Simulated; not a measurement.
A set of cells, compared by their band gap.

Cell A: In2O3 (bixbyite, Ia-3), 40 atoms in the cell, k-point mesh 5×5×5 on the run's own vectors.
```xyz
40
Lattice="-5.1431 5.1431 5.1431 5.1431 -5.1431 5.1431 5.1431 5.1431 -5.1431" Properties=species:S:1:pos:R:3 pbc="T T T"
In     2.5715     0.3469     5.1431
In     2.5715     4.7961     0.0000
In    -2.5715     4.7961     5.1431
In     7.7146     0.3469     0.0000
In     5.1431     2.5715     0.3469
In     0.0000     2.5715     4.7961
In     5.1431    -2.5715     4.7961
In     0.0000     7.7146     0.3469
In     0.3469     5.1431     2.5715
In     4.7961     0.0000     2.5715
In     4.7961     5.1431    -2.5715
In     0.3469     0.0000     7.7146
In    -2.5715     2.5715     2.5715
In     7.7146     2.5715    -2.5715
In     2.5715     2.5715     2.5715
In     7.7146    -2.5715     2.5715
O      1.5866     3.9285     4.0138
O      3.5565     1.2146     1.1293
O      3.5565     3.9285     6.2723
O      1.5866     1.2146    -1.1293
O      3.5565     6.3576    -1.1293
O      1.5866    -1.2146     6.2723
O      1.5866     6.3576     1.1293
O      3.5565    -1.2146     4.0138
O      4.0138     1.5866     3.9285
O      1.1293     3.5565     1.2146
O      6.2723     3.5565     3.9285
O     -1.1293     1.5866     1.2146
O     -1.1293     3.5565     6.3576
O      6.2723     1.5866    -1.2146
O      1.1293     1.5866     6.3576
O      4.0138     3.5565    -1.2146
O      3.9285     4.0138     1.5866
O      1.2146     1.1293     3.5565
O      3.9285     6.2723     3.5565
O      1.2146    -1.1293     1.5866
O      6.3576    -1.1293     3.5565
O     -1.2146     6.2723     1.5866
O      6.3576     1.1293     1.5866
O     -1.2146     4.0138     3.5565
```

Cell B: SnO2 (rutile, P4₂/mnm), 6 atoms in the cell, k-point mesh 10×8×8 on the run's own vectors.
SnO2 is taken in the tetragonal space group P4₂/mnm (No. 136), the rutile structure, Pearson symbol tP6. Cell: a = 4.8272 Å, b = 4.8272 Å, c = 3.2382 Å, α = 90.00°, β = 90.00°, γ = 90.00°. Sn on 2a is coordinated by 6 O at 2.089–2.093 Å (octahedral). O on 4f sees 3 Sn at 2.089–2.093 Å (trigonal planar). (Neighbours: up to the widest gap in distance over summed covalent radii, below 1.35, at either atom; cation-cation and far metal-metal contacts left out.)

Cell C: ZnO (wurtzite, P6₃mc), 4 atoms in the cell, k-point mesh 12×12×8 on the run's own vectors.
```
ZnO
1.0
    3.27936     0.00000     0.00000
   -1.63968     2.84001     0.00000
    0.00000     0.00000     5.29357
Zn O
2 2
Direct
  0.66667   0.33333   0.50061
  0.33333   0.66667   0.00061
  0.66667   0.33333   0.87970
  0.33333   0.66667   0.37970
```

All numbers come from an electronic-structure code, plane waves with PAW, the program's default PAW set, cutoff 420 eV, 500 eV for r2SCAN. The structures are at rest with PBE; other levels are single points on them. HSE06 runs on coarser k-point meshes, which give the PBE gaps of the finer ones within 0.03 eV. Neutral cells; Fermi-Dirac smearing of at most 0.05 eV in the solids, energies taken to zero width. The lattices are those relaxed with PBE, so at other levels the solids can be strained, which adds to the spread. Larger cells are relaxed from a start prepared with the learned potential CHGNet, on a coarser mesh till forces fall under 0.03 eV/Å, which some starts already meet. No structure search was made; lower ones may exist. The runs are scalar-relativistic, without spin-orbit coupling. A dispersion term ran beside these levels; it doesn't touch the electrons. Gaps are highest filled to lowest empty Kohn-Sham level on the run's k-point mesh, states of defects and surfaces included; edges off the mesh make the true gap smaller, and under 0.08 eV counts as none.

**Question.** Give the band gap (eV) at the level HSE06, cell by cell.

**Answer.** 
```
system  HSE06
------  -----
A        2.36
B        2.38
C        2.43
```

With HSE06 the value is lowest for A and highest for C.

**Question.** And at the other levels?

**Answer.** 
```csv
system,PBE,r2SCAN
A,0.94,1.44
B,0.68 (direct),1.33 (direct)
C,0.74 (direct),1.17 (direct)
```

With PBE the value is lowest for B and highest for A. With r2SCAN the value is lowest for C and highest for A.
